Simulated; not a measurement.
# AgBr: strain tensor (xx, yy, zz, yz, xz, xy) = (+1.65, −0.24, +1.85, −1.17, +0.75, +0.50) %

Base system: AgBr in the rock salt structure (space group Fm-3m, No. 225; a = 5.7848 Å). Axes: x, y, z lie along the cube axes.

Modification: strain tensor (xx, yy, zz, yz, xz, xy) = (+1.65, −0.24, +1.85, −1.17, +0.75, +0.50) %, atoms relaxed at fixed cell.

Level of theory: r2SCAN (PAW; 500 eV plane waves; spin-orbit coupling left out). Γ-centred 10×10×10 mesh, Fermi–Dirac width 0.05 eV.

| quantity | base | changed | shift |
|---|---|---|---|
| volume per atom | 24.20 Å³ | 24.99 Å³ | +0.79 Å³ |
| space group | Fm-3m (No. 225) | P-1 (No. 2) | – |
| shortest interatomic distance | 2.892 Å | 2.886 Å | -0.0067 Å |
| energy relative to the base (free energy F) | 0 meV/atom | +4.4 meV/atom | +4.4 meV/atom |
| band gap | 1.29 eV | 1.23 eV | -0.065 eV |
| gap character | – | indirect, X → Γ | – |
| valley order (the lowest conduction-band minima on the path, energy above the VBM, named in the base's zone) | Γ 1.29 eV; X along ⟨100⟩ 2.24 eV | Γ 1.23 eV; X along [010] 2.22 eV; X along [100] 2.24 eV; X along [001] 2.25 eV | – |
| stress (xx, yy, zz, yz, xz, xy; compression positive) | – | (-1.45, -1.02, -1.48, 0.19, -0.11, -0.08) GPa | – |

Semilocal Kohn–Sham gaps tend to fall short of experiment. Whether these cells are dynamically stable was not tested. Labels are those of the standard path for the cell's own space group.
